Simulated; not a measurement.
## By hand: energy of the reaction between neutral defects in AlN (wurtzite, P6₃mc)

We look at the energy of the reaction between neutral defects in AlN (wurtzite, P6₃mc). Reaction: cell B + Al (fcc) → cell A + 1/2 N2 (gas). Negative: the products are lower in energy.

A: a supercell of 72 sites of AlN (wurtzite, P6₃mc) with C on a N site (4 Al at 1.94–2.01 Å); an odd number of electrons; spin state with PBE: net moment 1.0 μB a cell.

B: a supercell of 72 sites of AlN (wurtzite, P6₃mc) with C on an Al site (3 N at 1.48–1.49 Å); an odd number of electrons; spin state with PBE: net moment 1.0 μB a cell.

Setting: static, neutral cells (PAW) whose structures rest at the PBE level. The program runs with its default PAW set. Other levels take these structures. The lattices are those relaxed with PBE, so at other levels the solids can be strained, which adds to the spread. Larger cells are relaxed from a start prepared with the learned potential CHGNet, on a coarser mesh till forces fall under 0.03 eV/Å, which some starts already meet. A dispersion term (D3(BJ), or D4 for r2SCAN) was computed beside these levels and is taken off wherever the name lacks it. Spin states are those reached from the starting moments, not proven ground states.

Total energies of the cells in eV, at zero smearing width. They compare only within one column; the weights balance every element.

| cell | atoms | weight | PBE | PBEsol |
|---|---|---|---|---|
| A: AlN:C_N | 72 | +1 | -33135.23985 | -32477.52612 |
| B: AlN:C_Al | 72 | −1 | -32978.98916 | -32328.93248 |
| Al (fcc) | 1 | −1 | -537.50370 | -524.54786 |
| N2 (gas) | 2 | +1/2 | -768.02626 | -756.94351 |

PBE: (-33135.23985) − (-32978.98916) − (-537.50370) + 1/2 × (-768.02626) = -2.760 eV.

PBEsol: (-32477.52612) − (-32328.93248) − (-524.54786) + 1/2 × (-756.94351) = -2.518 eV.

What follows from the PBE value: Per mole of the reaction as written, -2.760 eV × 96.485 = -266.3 kJ.
